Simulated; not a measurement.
We consider rock-salt ZnO (high-pressure phase), described by PBEsol (plane waves, PAW).

Numerical settings: plane-wave cutoff 520 eV, 14×14×14 k mesh, Fermi–Dirac smearing 0.01 eV, scalar-relativistic PAW data made under PBE.

Pressure at four volumes; x = ln(V/9.693 Å³). One pressure is withheld.

```
V (Å³/atom)        x  P (GPa)
-----------  -------  -------
9.111        -0.0619    13.34
9.693         0.0000     0.00
10.080        0.0391    -6.72
10.274        0.0582        ?
```

Q: Pass a parabola P(x) through the three rows shown, estimate the bulk modulus and its pressure derivative near zero pressure, and predict the withheld pressure.

A: Slopes between the rows: (0.00 − (13.34))/(0.0000 − (-0.0619)) = -215.51 and (-6.72 − (0.00))/(0.0391 − (0.0000)) = -171.87 GPa. Their difference over the span 0.1010 is c = 43.64/0.1010 = 432.1 GPa, so P(x) = 13.34 + (-215.51)(x − (-0.0619)) + 432.1 (x − (-0.0619))(x − (0.0000)). At the middle row B = −dP/dx = −[-215.51 + 432.1 × 0.0619] = 188.8 GPa, and B′ = dB/dP = 2c/B = 4.6. At x = 0.0582 the parabola gives -9.52 GPa; the run gives -9.57 GPa. The Birch–Murnaghan fit to the energies at all volumes has B0 = 187 GPa and B′ = 4.5.

Note: the relaxation could not lower the start's symmetry, so the cell can be a saddle point above a distorted one.
